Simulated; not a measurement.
**ZnS, response to strain**

Start from ZnS in the zinc blende structure (space group F-43m, No. 216).

```xyz
2
Lattice="0.0000 2.6946 2.6946 2.6946 0.0000 2.6946 2.6946 2.6946 0.0000" Properties=species:S:1:pos:R:3 pbc="T T T"
Zn     0.0000     0.0000     0.0000
S      1.3473     1.3473     1.3473
```

Cartesian axes are those of the cell as printed.

Strains are applied to the cell and any free atomic positions relax.

Calculations: Kohn–Sham DFT with the r2SCAN functional, run with PAW and 500 eV plane waves, no spin-orbit coupling.

Candidates:
(a) uniaxial strain ε_zz = +1.00 %
(b) uniaxial strain ε_zz = +1.50 %
(c) uniaxial strain ε_zz = +2.00 %

Notes on the quantities. energy relative to the base: free energy F.

Problem. The base cell is relaxed at this level, and the other cell strains are held at zero. Estimate the energy of each strained cell relative to the base, in meV/atom.

Solution. (a) uniaxial strain ε_zz = +1.00 % (+0.7 meV/atom), (b) uniaxial strain ε_zz = +1.50 % (+1.5 meV/atom), (c) uniaxial strain ε_zz = +2.00 % (+2.6 meV/atom)

Whether these cells are dynamically stable was not tested.
